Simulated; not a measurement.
Levels about the gap of amorphous alumina (Al40O60) (100 atoms in a cell of 1104 Å³, 3.07 g/cm³; zone centre alone, so wide bands show as single levels with stretches between that a denser mesh fills), at the geometry that PBE relaxed, where it gives 0.0 GPa on a denser mesh. The participation number counts the atoms over which a state spreads; weights are charges in smoothed Voronoi cells. The levels come from a single point, so bond lengths are those of that geometry. Method of the levels: PBE, scalar-relativistic without spin-orbit coupling. Sampling: the zone centre alone; Fermi-Dirac width 0.02 eV; no spin polarisation. At PBE the levels at the filled edge of the gap are localised (band-tail or defect states), and the nearest spread-out levels lie 4.1 eV apart at the zone centre.

It comes from a melt-quench run on a machine-learned potential (CHGNet), relaxed afterwards by DFT. O atoms were pushed apart under 1.9 Å during the dynamics, to hinder bonds among them. The hot cell started wider than the set density and was brought back towards it in steps. It is the lowest in DFT energy of 2 quenches. It is a model cell: composition and starting density were chosen by hand, and all elements were melted together. No dispersion term was used. Its density started from a set value of 3.05 and ended at 3.07 g/cm³. The simulated quench (nominally 100 K/ps over its main leg) is rapid and tends to freeze in more defects than a deposited or slowly cooled glass has. One small periodic cell is one sample of the glass; other quenches scatter about these values. The volume was free in the relaxation, at fixed shape. Stress components on the final sampling reach 1.0 GPa.

```tsv
E - E(highest filled), eV	filling	participation number	largest on	weight O	weight Al
-0.83	filled	13.5	O, 3 neighbours	0.95	0.05
-0.79	filled	17.3	O, 3 neighbours	0.94	0.06
-0.66	filled	15.5	O, 3 neighbours	0.95	0.05
-0.60	filled	10.9	O, 3 neighbours	0.95	0.05
-0.52	filled	6.4	O, 3 neighbours	0.95	0.05
-0.44	filled	6.9	O, 2 neighbours	0.94	0.06
0.00	filled	3.0	O, 2 neighbours	0.95	0.05
3.13	empty	84.1	Al, 4 neighbours	0.60	0.40
4.90	empty	34.6	Al, 4 neighbours	0.60	0.40
5.17	empty	57.3	O, 3 neighbours	0.63	0.37
5.19	empty	36.2	Al, 4 neighbours	0.62	0.38
5.32	empty	58.2	Al, 4 neighbours	0.62	0.38
5.45	empty	57.4	O, 3 neighbours	0.65	0.35
5.58	empty	55.0	Al, 4 neighbours	0.63	0.37
```

Most localised among these is the filled level at +0.00 eV, on a O atom, which has 2 neighbours (Al 1.78 Å, Al 1.78 Å).
